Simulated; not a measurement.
# Tl: element substitutions

Take Tl in the hcp (Mg type) structure (space group P6_3/mmc, No. 194; a = 3.521 Å, c = 5.603 Å) as the base.

Each row replaces one element on all its sites; cell and atoms are relaxed.

Computed with r2SCAN, scalar-relativistic without spin-orbit coupling, earlier PAW set.

```csv
variant,lattice parameter a,c/a ratio
base,3.521 Å,1.591
Tl → Al,2.817 Å,1.653
Tl → Pb,[?],[?]
Tl → In,3.334 Å,1.648
```

**Question.** Complete the table.

**Answer.** 
- Tl → Pb, lattice parameter a: 3.514 Å
- Tl → Pb, c/a ratio: 1.651

Stability against distortions was not tested. For Al and In in this form, whether it has been made was not checked. This is not the structure that Al has at room temperature and ambient pressure. This is not the structure that Pb has at room temperature and ambient pressure. This is not the structure that In has at room temperature and ambient pressure.
